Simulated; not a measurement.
Take Co in the hcp (Mg type) structure (space group P6_3/mmc, No. 194; a = 2.494 Å, c = 4.037 Å; ferromagnetic; relaxed with 0.1 eV smearing) as the base. Axes: x lies along a and z along c of the hexagonal cell.

Computed with DFT with PBE, PAW potentials and a 420 eV plane-wave cutoff, no spin-orbit coupling.

Strains are applied to the cell and any free atomic positions relax; under biaxial strain the out-of-plane vector relaxes too.

One change was made to it. Results:

| quantity | base | after |
|---|---|---|
| pressure (mean of the normal stresses, compression positive) | 0.0 GPa | -1.9 GPa |
| band gap | zero | zero |
| largest site moment | 1.69 μB | 1.69 μB |

Question: Name the change that was made.
A. isotropic strain +2.01 %
B. biaxial strain +1.20 %, plane normal [001], relaxed out of plane
C. biaxial strain +0.65 %, plane normal [001], relaxed out of plane
D. uniaxial strain ε_yy = −1.06 %
E. uniaxial strain ε_zz = −1.28 %

Answer: C, biaxial strain +0.65 %, plane normal [001], relaxed out of plane. For comparison, the pressure in the other runs: uniaxial strain ε_yy = −1.06 % gives 2.4 GPa; isotropic strain +2.01 % gives -11.0 GPa; uniaxial strain ε_zz = −1.28 % gives 2.8 GPa; biaxial strain +1.20 %, plane normal [001], relaxed out of plane gives -3.4 GPa.

Other magnetic orders, which the real material may have, were not ruled out. Whether these cells are dynamically stable was not tested.
